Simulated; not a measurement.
The starting structures come from a database of crystals and need not be the phases stable at ambient conditions.

Data:

```xyz
4
Lattice="4.5062 0.0000 0.0000 0.0000 6.3488 0.0000 0.0000 0.0000 4.5062" Properties=species:S:1:pos:R:3 pbc="T T T"
Al     0.0000     0.0000     0.0000
In     2.2531     3.1744     2.2531
Sb     2.2531     4.8672     0.0000
Sb     0.0000     1.4816     2.2531
```

Space group of this cell: P-4m2. The cell is taken as given.

The numbers are results of r2SCAN (plane waves, PAW), not measurements.

The current runs along the normal of the first two printed vectors; no spin-orbit coupling. Scaled by the factor s: the length along the current (ions clamped). Meshes 8×6×8 and 8×6 across the current in all rows.

```tsv
s	mean pressure (GPa)	slowest mid-gap decay constant κ (1/Å)
0.97	1.6	?
1.00	-0.1	0.055
1.03	-1.4	0.045
```

Take the slope of the slowest mid-gap decay constant κ against ln s from the two given rows, extrapolate to s = 0.97, and say what the run there gives.

Slope = (0.045 − 0.055) / ln 1.03 = -0.338 1/Å. The line gives 0.055 + (-0.338) × ln 0.97 = 0.065 1/Å. The run gives 0.064 1/Å, close to the line: κ rises under compression about as predicted. The values are rounded too coarsely to read a curvature from the small difference.
